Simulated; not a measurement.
## Rutile FeF2

Level of theory: PBE-D3(BJ) (PAW).

Numerical settings: plane-wave cutoff 520 eV, 12×12×16 k mesh (along the axes of the cell as run), Fermi–Dirac smearing 0.05 eV, spin-polarised with parallel moments, scalar-relativistic PAW data made under PBE.

Cell (relaxed at this level):

```
CELL_PARAMETERS angstrom
      4.69478     0.00000     0.00000
      0.00000     4.69478     0.00000
      0.00000     0.00000     3.36289
ATOMIC_POSITIONS crystal
  Fe 0.00000 0.00000 0.00000
  Fe 0.50000 0.50000 0.50000
  F  0.30052 0.30052 0.00000
  F  0.80052 0.19948 0.50000
  F  0.19948 0.80052 0.50000
  F  0.69948 0.69948 0.00000
```
Starting moments (μB, in the order of the record's atoms Fe Fe F F F F): 4.0 4.0 0.0 0.0 0.0 0.0.

For rutile FeF2, the bulk modulus is 99.9 GPa, the band gap is 0.25 eV (on the SCF k mesh) and the direct gap at Γ is 0.72 eV. The pressure derivative B′ of the bulk modulus comes out as 4.4.

Measured, for comparison: band gap 3.4 eV (temperature not stated, not corrected to a static lattice; as tabulated in Kim et al. (2020), doi:10.1038/s41597-020-00723-8). Computed (rounded) less measured: band gap -3.15 eV.

Note: the magnetic order was assumed, not searched for or taken from measurement; the relaxation could not lower the start's symmetry, so the cell can be a saddle point above a distorted one; without U or exact exchange, gaps and moments of open d shells tend to come out too small; the bulk modulus comes from volumes at which shape and atoms were relaxed.

The program is a first-principles code.
